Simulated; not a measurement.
Sb on the Si site in metastable alpha cristobalite: one set of geometries, relaxed with PBE, evaluated (PAW, plane waves to 420 eV, 500 eV under r2SCAN) with PBE, r2SCAN.

Cell and caveats: 96-site cell; 2×2×2 shifted k-points; start: the Si site; charged states image-corrected; no spin–orbit coupling; not converged in cell size; flagged in the runs: a doubtful potential alignment, a host whose relaxation on this sampling wasn't shown to rest, a strain field that reaches the edge of the cell.

```json
[
 {"quantity": "host gap (eV)", "PBE": "5.51", "r2SCAN": "6.14"},
 {"quantity": "ε(+1/0) above the VBM (eV)", "PBE": "1.75", "r2SCAN": "2.18"},
 {"quantity": "ε(0/−1) above the VBM (eV)", "PBE": "2.68", "r2SCAN": "3.10"},
 {"quantity": "neutral formation energy against rhombohedral Sb, silicon (eV)", "PBE": "6.34", "r2SCAN": "6.73"},
 {"quantity": "largest moment on one atom at charge 0 (μB)", "PBE": "0.20", "r2SCAN": "0.21"}
]
```

PBE narrows the gap by 0.63 eV against r2SCAN, the highest level run, and puts the levels shown 0.43 eV lower above the valence-band maximum on average (from the rounded values).

The program is a first-principles code.
